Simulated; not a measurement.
A periodic cell of KCl (rock salt) whose third vector is tilted, so that it holds one planar fault; atoms relaxed along the normal.

```yaml
crystal:
  lattice:
    - [4.51134, 0.00000, 0.00000]
    - [-2.25567, 3.90694, 0.00000]
    - [0.50126, 0.00000, 22.10097]
  atoms:
    - { symbol: K, position: [0.89381, 0.00000, 0.95573] }
    - { symbol: Cl, position: [0.97667, 0.00000, 0.20993] }
    - { symbol: K, position: [0.31928, 0.66667, 0.12644] }
    - { symbol: Cl, position: [0.29162, 0.66667, 0.37540] }
    - { symbol: K, position: [0.63424, 0.33333, 0.29180] }
    - { symbol: Cl, position: [0.66168, 0.33333, 0.04490] }
    - { symbol: K, position: [0.94911, 0.00000, 0.45801] }
    - { symbol: Cl, position: [0.92133, 0.00000, 0.70802] }
    - { symbol: K, position: [0.26395, 0.66667, 0.62446] }
    - { symbol: Cl, position: [0.23628, 0.66667, 0.87344] }
    - { symbol: K, position: [0.57889, 0.33333, 0.79001] }
    - { symbol: Cl, position: [0.60646, 0.33333, 0.54186] }
```

k-points: Γ-centred 7×7×1 mesh; occupations: Fermi-Dirac, 0.050 eV; spin polarisation not allowed. No spin-orbit coupling.

### Question
By how much is the crystal slipped, and what fault energy does PBE run with an electronic-structure code give against the unslipped cell?

### Answer
On the {111} plane the upper crystal moved by 2/18 of 1/2<110>, a shift of (0.50, 0.00) Å; the fault energy is 63 mJ/m² at the held height of the stack.
